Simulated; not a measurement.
Consider RhSb in the zinc blende structure (space group F-43m, No. 216; a hypothetical phase, not in the database extracts checked; relaxed with 0.1 eV smearing).

```
CELL_PARAMETERS angstrom
      0.00000     2.92746     2.92746
      2.92746     0.00000     2.92746
      2.92746     2.92746     0.00000
ATOMIC_POSITIONS crystal
  Sb 0.25000 0.25000 0.25000
  Rh 0.00000 0.00000 0.00000
```

Cartesian axes are those of the cell as printed.

Computed with r2SCAN (plane waves to 500 eV, PAW, no SOC).

Small strains at fixed cell, atoms relaxed; stresses less that of the base, compression positive, in the order xx, yy, zz, yz, xz, xy:

| strain tensor components (%) | stress (GPa) |
|---|---|
| -0.40, -0.91, -0.45, -0.53, -0.57, 1.23 | 1.8, 1.8, 1.8, -0.1, -0.1, 0.2 |
| -0.44, 0.77, 1.94, -1.57, 0.29, 0.03 | -2.1, -2.1, -2.2, -0.2, 0.0, 0.0 |

With σ_ii = C11 ε_ii + C12 (tr ε − ε_ii) and σ_ij = 2 C44 ε_ij (tension positive), least squares gives C11 ≈ 97 GPa, C12 ≈ 97 GPa and C44 ≈ -7.0 GPa (C11 and C12 are good to a few per cent, C44 only to a few GPa, as it differs between the two strains but is negative in both; finite strains leave residuals up to 0.1 GPa). Then B = (C11 + 2 C12)/3 ≈ 97 GPa. The negative C44 breaks the Born criterion C44 > 0, so this structure is unstable to shear at this level. C11 and C12 are too close to tell the sign of C11 − C12. Phonon stability is a separate test, not made here.

No phonon test of stability was made. All final runs are without spin polarisation.

The program is a code for electronic structure.
